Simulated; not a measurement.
How far PBE and PBEsol part for Ge2Sb2Te5, pressure 15 GPa

The reference is Ge2Sb2Te5 (space group P-3m1, No. 164; a = 4.294 Å, c = 17.636 Å).

(Cell as relaxed with PBE.)

Levels (PAW, earlier PAW set): PBE (420 eV, no SOC); PBEsol (420 eV, spin-orbit coupling left out).

Each level relaxes its own structure.

| base | PBE | PBEsol |
|---|---|---|
| volume per atom | 31.28 Å³ | 28.96 Å³ |
| lattice parameter a | 4.294 Å | 4.224 Å |
| band gap | 0.53 eV | 0.14 eV |

One thing is altered: a hydrostatic pressure of 15 GPa.

| quantity | PBE | PBEsol |
|---|---|---|
| volume per atom | 24.49 Å³ | … |
| c/a ratio | 4.095 | … |
| band gap | zero | … |

### Question
Given the PBE results, estimate those of PBEsol.

### Answer

- volume per atom, PBEsol: 23.60 Å³
- c/a ratio, PBEsol: 4.164
- band gap, PBEsol: zero

PBE's volume per atom lies 0.89 Å³ above PBEsol's (3.8 %); PBE's c/a ratio lies 0.0698 below PBEsol's; the two agree on the band gap. Neither level is exact; PBEsol is the comparison here, not a measurement.

The mesh was chosen for an insulator and is coarse for the gapless case. With Sb and Te present, leaving out spin-orbit coupling can change the band edges. Load acts through the strain it causes; cell and atoms are relaxed under it. Whether these cells are dynamically stable was not tested. No other phases were tried under pressure. The final runs are not spin-polarised. The zero or small gap of Ge2Sb2Te5 under pressure 15 GPa and Ge2Sb2Te5 can change with the level of theory.
